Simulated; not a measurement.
Relaxation of cell and atoms of RuO₂ (P4_2/mnm, 6 atoms in the cell) at several settings

```
RuO2
1.0
    4.51477     0.00000     0.00000
    0.00000     4.51477     0.00000
    0.00000     0.00000     3.13374
Ru O
2 4
Cartesian
  2.25739   2.25739   1.56687
  0.00000   0.00000   0.00000
  3.63638   0.87839   1.56687
  0.87839   3.63638   1.56687
  1.37899   1.37899   0.00000
  3.13578   3.13578   0.00000
```

Base: PBE. Its settings: basis.ecutwfc = 30.9 Ry; kpoints.mp_grid.grid = 5 5 7; hamiltonian.xc = pbe; hamiltonian.pseudopotentials = {kind: paw} (the program's default PAW files); scf.occupations.method = cold; scf.occupations.width = 0.0037 Ry. Starting volume 10.65 Å³ per atom.

Each line gives the change from the base single point and the result:

- hamiltonian.dispersion: default → d3bj; relax: default → cell and atoms [DFT, PBE-D3BJ, plane waves, default PAW files]: pressure 0.00 GPa; final cell a = 4.494 Å, b = 4.494 Å, c = 3.116 Å, α = 90.00°, β = 90.00°, γ = 90.00°; final volume per atom 10.49 Å³; relaxation steps 7.
- hamiltonian.xc: pbe → lda; relax: default → cell and atoms [DFT, LDA (PW92), plane waves, default PAW files made with PBE]: pressure 0.00 GPa; final cell a = b = 4.422 Å, c = 3.078 Å, α = β = γ = 90.00°; final volume per atom 10.03 Å³; relaxation steps 8.

The starting cell comes from a database of computed structures (which also holds hypothetical and non-ambient phases and stackings), without a prior relaxation at this level. Its lattice was rescaled by a random factor within 2.5 % of one. Spin polarisation is off. The program's pressure includes its estimate of the finite-basis (Pulay) stress.

Left out of this page: 1 run of the series outside the window shown, repeating another row's setting, or not comparable.

Keys are those of the program.
